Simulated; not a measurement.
# ZnNiF6 (space group R-3, No. 148; non-magnetic; a cell from a computed database, its experimental status unchecked)

ZnNiF$_{6}$ is taken in the trigonal space group R-3, hexagonal axes (No. 148), Pearson symbol hR8. Lattice parameters: a = b = 4.8787 Å, c = 13.0487 Å, α = β = 90.00°, γ = 120.00°. Zn on 3b is surrounded by 6 F at 2.002 Å (octahedral). Ni on 3a has 6 F at 1.792 Å (octahedral). F on 18f has 1 Ni at 1.792 Å and 1 Zn at 2.002 Å (bent). (Neighbours: up to the widest gap in distance over summed covalent radii, below 1.35, at either atom; cation-cation and far metal-metal contacts left out.)
(The calculation used a cell of 8 atoms; values per cell refer to that cell.)

Method: plane-wave PAW DFT at the PBEsol+U (U_eff on d states: Ni 6.20 eV) level (unnamed code 420 eV), no spin-orbit coupling. Settings: 8×8×8 k-points, 0.05 eV Fermi–Dirac smearing.

```json
{
  "volume_per_atom": "11.21 Å³",
  "density": "4.41 g/cm³",
  "band_gap": "1.66 eV (uncertain: the edges found on the path are not clean extrema)",
  "total_energy": "-1735.339 eV/atom (σ→0; compares only within this code and set-up)"
}
```

No phonon test of stability was made. Starting moments died away, wholly or in part, for the base; another magnetic solution may exist. The final runs are not spin-polarised. The U values are a database's picks, fitted on other projectors than the ortho-atomic ones used here.
